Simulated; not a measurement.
Worked example: self-consistent single point of TiHg (P4mm, 2 atoms in the cell) in the unnamed code.

Computed with PBEsol, default PAW files made with PBE (plane waves; the unnamed code).

```yaml
crystal:
  lattice:
    - [3.02460, 0.00000, 0.00000]
    - [0.00000, 3.02460, 0.00000]
    - [0.00000, 0.00000, 4.11345]
  atoms:
    - { symbol: Ti, position: [0.50000, 0.50000, 0.51216], spin: 1.0 }
    - { symbol: Hg, position: [0.00000, 0.00000, 0.00000] }
```
(The spins are starting values, not results.)

Reference input (self-consistent single point, DFT, PBEsol, plane waves, default PAW files made with PBE): basis.ecutwfc = 420 eV; kpoints.mp_grid.grid = 11 11 8; hamiltonian.xc = pbesol; hamiltonian.pseudopotentials = {kind: paw} (the program's default PAW files); magnetization.spin_polarized = true; scf.occupations.method = fermi_dirac; scf.occupations.width = 0.1 eV. This run's input differs from it in these lines:

Unnamed-code input:
```diff
@@ -12,3 +12,3 @@
   mp_grid:
-    grid: [11, 11, 8]
+    grid: [18, 18, 13]
 hamiltonian:
@@ -21,4 +21,4 @@
   occupations:
-    method: fermi_dirac
-    width: 0.1
+    method: cold
+    width: 0.5
 output:
```

Output, abridged:

```
SCF iter   1: F=—  HF=-16143.042117 eV  |F-HF|=—  |Δ(HF+E_count)|=         —  Δρ=4.74e-2 (↑4.74e-2 ↓4.15e-2)  dr2=2.68e0  dr2_m=2.86e-1  M=0.263 μB ∫|m|=0.275 μB  β_m=0.30  ethr=3.10e-3  ⟨swp⟩=4.1  Hψ=56272  notcnv=0
Mixer restart at iter 1: flushing history
all-band conjugate gradients solve this SCF's bands
preconditioner: auto → Kerker (q_TF=auto, 2.656 Å⁻¹)
spin=Collinear: Kerker preconditioning applied to the charge; magnetization (m = ρ↑ − ρ↓) channel mixes plain (no charge-response kernel on spin).
   [... lines left out ...]
SCF iter  27: F=-16142.154832 eV  HF=-16142.154832 eV  |F-HF|=6.08e-9  |Δ(HF+E_count)|=   4.78e-6  S|Δr|=    0.00e0  Δρ=6.18e-6 (↑6.18e-6 ↓4.44e-6)  dr2=2.57e-9  dr2_m=9.17e-9  M=0.618 μB ∫|m|=0.624 μB  β_m=0.87  ethr=2.33e-10  ⟨swp⟩=6.4  Hψ=68045  notcnv=0
SCF iter  28: F=-16142.154832 eV  HF=-16142.154832 eV  |F-HF|=7.64e-11  |Δ(HF+E_count)|=   4.26e-8  S|Δr|=    0.00e0  Δρ=7.26e-7 (↑6.98e-7 ↓7.26e-7)  dr2=2.97e-10  dr2_m=1.42e-10  M=0.617 μB ∫|m|=0.623 μB  ethr=8.04e-12  ⟨swp⟩=4.1  Hψ=45938  notcnv=0
SCF 1 converged in 28 iterations: F = -16142.154832 eV  dr2 = 2.97e-10
Stability not checked (fill_not_monotonic)
Magnetization: 0.6166 μB (16.3083 up, 15.6917 down)
Absolute magnetization: 0.6233 μB (∫|ρ↑−ρ↓|, with the PAW one-centre terms)
Spin contamination: 0.0149 ħ² per cell (⟨S²⟩ above its minimum at these occupations)
   [... lines left out ...]
Free energy (F): -16142.154832 eV
Fermi energy:    15.926636 eV
   [... lines left out ...]
  atom   2  Hg     0.00000000     0.00000000     0.23065729
--- Stress (GPa, compression-positive) ---
       -5.209668       0.000000      -0.000000
        0.000000      -5.209668       0.000000
       -0.000000       0.000000      -5.481657
  P = ⅓ Tr σ = -5.3003 GPa (-53.003 kbar)
  The stress holds the Pulay correction. Without it, at fixed plane waves, as pw.x and ABINIT print it: P = -5.3313 GPa
```

The run converged in 28 iterations. Against the reference run the free energy rises by 18.9 meV/atom, the pressure moves little (-5.38 to -5.30 GPa), the largest force hardly changes (0.226 to 0.231 eV/Å) and the size of the net moment goes from 0.22 to 0.31 μB/atom. The rise in free energy comes from the change of smearing, not from a different binding: extrapolated to zero width, both runs give -16142.154 eV. The moment depends on the smearing and mesh, and these two runs don't settle its converged value.

The starting cell comes from a database of computed structures (which also holds hypothetical and non-ambient phases and stackings), without a prior relaxation at this level. Its lattice was rescaled by up to half a per cent. One atom was moved a little off its site on purpose. With one magnetic atom in the cell only a parallel order is possible. With a pressure of about -5 GPa the cell is away from its equilibrium volume at this level. The unnamed code's pressure includes its estimate of the finite-basis (Pulay) stress.

Cost on one core of a shared machine: roughly 3 min.
